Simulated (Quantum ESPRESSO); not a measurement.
Output of a Quantum ESPRESSO run (abridged):

```
     Message from routine setup:
     using ibrav=0 with symmetry is DISCOURAGED, use correct ibrav instead
     G-vector sticks info
     --------------------
     sticks:   dense  smooth     PW     G-vecs:    dense   smooth      PW
     Sum        1899    1519    437                60899    43545    6773

     bravais-lattice index     =            0
     lattice parameter (alat)  =      11.6926  a.u.
     unit-cell volume          =    1274.1064 (a.u.)^3
     number of atoms/cell      =            6
     number of atomic types    =            2
     number of electrons       =        64.00
     number of Kohn-Sham states=           38
     kinetic-energy cutoff     =      40.0000  Ry
     charge density cutoff     =     200.0000  Ry
     scf convergence threshold =      1.0E-10
     mixing beta               =       0.4000
     number of iterations used =            8  plain     mixing
     Exchange-correlation=  SLA  PZ   NOGX NOGC
                           (   1   1   0   0   0   0   0)

     crystal axes: (cart. coord. in units of alat)
               a(1) = (   0.862899  -0.505377   0.000000 )
               a(2) = (   0.862899   0.505377   0.000000 )
               a(3) = (  -0.569903   0.000000   0.913833 )

     reciprocal axes: (cart. coord. in units 2 pi/alat)
               b(1) = (  0.579442 -0.989360  0.361363 )
               b(2) = (  0.579442  0.989360  0.361363 )
               b(3) = ( -0.000000  0.000000  1.094291 )

     ./la_lda_v1.uspp.F.UPF
     Pseudo is Ultrasoft + core correction, Zval = 11.0
     Using radial grid of  995 points,  8 beta functions with:
     Q(r) pseudized with  8 coefficients,  rinner =    1.700   1.700   1.700
                                                       1.700   1.700   1.700
                                                       1.700

     ./mg_lda_v1.4.uspp.F.UPF
     Pseudo is Ultrasoft, Zval = 10.0
   [... lines left out ...]

   Crystallographic axes

     site n.     atom                  positions (cryst. coord.)
         1        La     tau(   1) = (  0.7583800  0.5817800  0.7459800  )
         2        La     tau(   2) = (  0.2416200  0.4182200  0.2540200  )
         3        La     tau(   3) = (  0.4182200  0.2416200  0.7540200  )
         4        La     tau(   4) = (  0.5817800  0.7583800  0.2459800  )
         5        Mg     tau(   5) = (  0.9223800  0.0776200  0.2500000  )
         6        Mg     tau(   6) = (  0.0776200  0.9223800  0.7500000  )

     number of k points=    17  Gaussian smearing, width (Ry)=  0.0147
                       cart. coord. in units 2pi/alat
        k(    1) = (   0.0000000   0.0000000   0.0000000), wk =   0.0416667
        k(    2) = (   0.0000000   0.0000000   0.3647638), wk =   0.0833333
        k(    3) = (   0.1448606   0.2473401   0.0903408), wk =   0.1666667
   [... 14 lines left out ...]

     Dense  grid:    60899 G-vectors     FFT dimensions: (  54,  54,  60)

     Smooth grid:    43545 G-vectors     FFT dimensions: (  48,  48,  54)

     Initial potential from superposition of free atoms

     starting charge      63.2850, renormalised to      64.0000

     negative rho (up, down):  3.343E-01 0.000E+00
     Self-consistent Calculation

     iteration #  1     ecut=    40.00 Ry     beta= 0.40
     Davidson diagonalization with overlap

---- Real-time Memory Report at c_bands before calling an iterative solver
           588 MiB given to the printing process from OS
           124 MiB allocation reported by mallinfo(arena+hblkhd)
------------------
     ethr =  1.00E-02,  avg # of iterations =  2.0

     Threshold (ethr) on eigenvalues was too large:
     Diagonalizing with lowered threshold

     Davidson diagonalization with overlap

---- Real-time Memory Report at c_bands before calling an iterative solver
           662 MiB given to the printing process from OS
           141 MiB allocation reported by mallinfo(arena+hblkhd)
------------------
     ethr =  5.59E-04,  avg # of iterations =  3.2

     negative rho (up, down):  2.929E-01 0.000E+00

     total energy              =    -658.91859708 Ry
     estimated scf accuracy    <       0.31783967 Ry

     iteration #  2     ecut=    40.00 Ry     beta= 0.40
     Davidson diagonalization with overlap

   [... lines left out ...]
     estimated scf accuracy    <       0.00902008 Ry

   [... 9 blocks of this kind left out ...]

     iteration # 13     ecut=    40.00 Ry     beta= 0.40
     Davidson diagonalization with overlap

---- Real-time Memory Report at c_bands before calling an iterative solver
           681 MiB given to the printing process from OS
           159 MiB allocation reported by mallinfo(arena+hblkhd)
------------------
     ethr =  3.14E-12,  avg # of iterations =  5.5

     negative rho (up, down):  2.456E-01 0.000E+00

     total energy              =    -658.98578237 Ry
     estimated scf accuracy    <          3.2E-10 Ry

     iteration # 14     ecut=    40.00 Ry     beta= 0.40
     Davidson diagonalization with overlap

---- Real-time Memory Report at c_bands before calling an iterative solver
           681 MiB given to the printing process from OS
           159 MiB allocation reported by mallinfo(arena+hblkhd)
------------------
     ethr =  4.95E-13,  avg # of iterations =  4.1

     negative rho (up, down):  2.456E-01 0.000E+00
     End of self-consistent calculation

          k = 0.0000 0.0000 0.0000 (  5449 PWs)   bands (ev):

   -64.9468 -64.9465 -32.3960 -32.3906 -32.3776 -32.3775 -32.3753 -32.3753
   -23.0726 -22.8126 -22.7865 -22.7794  -7.4935  -7.1486  -7.0505  -6.9223
    -6.9209  -6.3896  -6.3516  -6.3371  -6.1496  -5.9854  -5.9013  -5.7730
     5.4379   7.3748   9.0061   9.1295   9.1664   9.2575   9.4851   9.6964
     9.6972  10.5306  10.7129  10.7786  10.9215  11.0496

     occupation numbers
     1.0000   1.0000   1.0000   1.0000   1.0000   1.0000   1.0000   1.0000
     1.0000   1.0000   1.0000   1.0000   1.0000   1.0000   1.0000   1.0000
     1.0000   1.0000   1.0000   1.0000   1.0000   1.0000   1.0000   1.0000
     1.0000   1.0000   1.0000   1.0000   1.0000   1.0000   0.9943   0.8500
     0.8487   0.0000   0.0000   0.0000   0.0000   0.0000

          k = 0.0000 0.0000 0.3648 (  5441 PWs)   bands (ev):

   -64.9468 -64.9466 -32.3946 -32.3919 -32.3776 -32.3775 -32.3753 -32.3753
   -23.0095 -22.8795 -22.7849 -22.7813  -7.2987  -7.0395  -6.9466  -6.9249
    -6.7793  -6.5091  -6.3754  -6.2459  -6.2073  -6.1791  -6.0425  -5.9855
     6.1200   7.2065   8.7056   8.8339   8.8783   9.1960   9.7448   9.7612
    10.0261  10.5088  10.5921  10.7956  11.1328  11.2198

     occupation numbers
     1.0000   1.0000   1.0000   1.0000   1.0000   1.0000   1.0000   1.0000
     1.0000   1.0000   1.0000   1.0000   1.0000   1.0000   1.0000   1.0000
     1.0000   1.0000   1.0000   1.0000   1.0000   1.0000   1.0000   1.0000
     1.0000   1.0000   1.0000   1.0000   1.0000   1.0000   0.7561   0.7184
     0.0977   0.0000   0.0000   0.0000   0.0000   0.0000

   [... 15 blocks of this kind left out ...]

     the Fermi energy is     9.8430 ev

!    total energy              =    -658.98578237 Ry
     estimated scf accuracy    <          9.4E-11 Ry
     smearing contrib. (-TS)   =      -0.01286633 Ry
     internal energy E=F+TS    =    -658.97291604 Ry

     The total energy is F=E-TS. E is the sum of the following terms:
     one-electron contribution =    -231.39285248 Ry
     hartree contribution      =     131.42797565 Ry
     xc contribution           =    -228.31514024 Ry
     ewald contribution        =    -330.69289897 Ry

     convergence has been achieved in  14 iterations

     negative rho (up, down):  2.456E-01 0.000E+00

     Forces acting on atoms (cartesian axes, Ry/au):

     atom    1 type  1   force =    -0.00163661    0.00095953    0.00036176
     atom    2 type  1   force =     0.00163661   -0.00095953   -0.00036176
     atom    3 type  1   force =     0.00163661    0.00095953   -0.00036176
     atom    4 type  1   force =    -0.00163661   -0.00095953    0.00036176
     atom    5 type  2   force =    -0.00000000    0.00163775   -0.00000000
     atom    6 type  2   force =    -0.00000000   -0.00163775   -0.00000000

     Total force =     0.004504     Total SCF correction =     0.000024

     negative rho (up, down):  2.456E-01 0.000E+00
          total   stress  (Ry/bohr**3)                   (kbar)     P=      -19.79
  -0.00014810   0.00000000  -0.00001089          -21.79        0.00       -1.60
  -0.00000000  -0.00013565   0.00000000           -0.00      -19.95        0.00
  -0.00001089   0.00000000  -0.00011983           -1.60        0.00      -17.63

   JOB DONE.
```

Task: What input produced this log?

Result: Other spellings and defaults could give the same log, and not every line can be read from it. The input that was run (DFT, LDA (PZ), plane waves, GBRV 1.5 ultrasoft (LDA) pseudopotentials):

```fortran
&CONTROL
  calculation = 'scf'
  prefix = 'La2Mg'
  outdir = './out'
  pseudo_dir = './'
  verbosity = 'high'
  tprnfor = .true.
  tstress = .true.
/
&SYSTEM
  ibrav = 0
  celldm(1) = 11.6926007663
  nat = 6
  ntyp = 2
  ecutwfc = 40
  ecutrho = 200
  occupations = 'smearing'
  smearing = 'gaussian'
  degauss = 0.0147
/
&ELECTRONS
  conv_thr = 1.0d-10
  mixing_beta = 0.4
/
ATOMIC_SPECIES
La   138.9055  la_lda_v1.uspp.F.UPF
Mg    24.3050  mg_lda_v1.4.uspp.F.UPF
ATOMIC_POSITIONS {angstrom}
La    4.5248026948   -0.5522280234    4.2179991899
La    2.6272463052    0.5522280234    1.4363068101
La    0.8641218052   -0.5522280234    4.2634598101
La    6.2879271948    0.5522280234    1.3908461899
Mg    4.4575867500   -2.6415636752    1.4135765000
Mg    2.6944622500    2.6415636752    4.2407295000
K_POINTS {automatic}
4 4 3  0 0 0
CELL_PARAMETERS {alat}
   0.8628986442    -0.5053770175     0.0000000000
   0.8628986442     0.5053770175     0.0000000000
  -0.5699027094     0.0000000000     0.9138334557
```

The starting cell comes from a database of computed structures (which also holds hypothetical and non-ambient phases and stackings), without a prior relaxation at this level. Its lattice was rescaled by a random factor within 2.5 % of one.
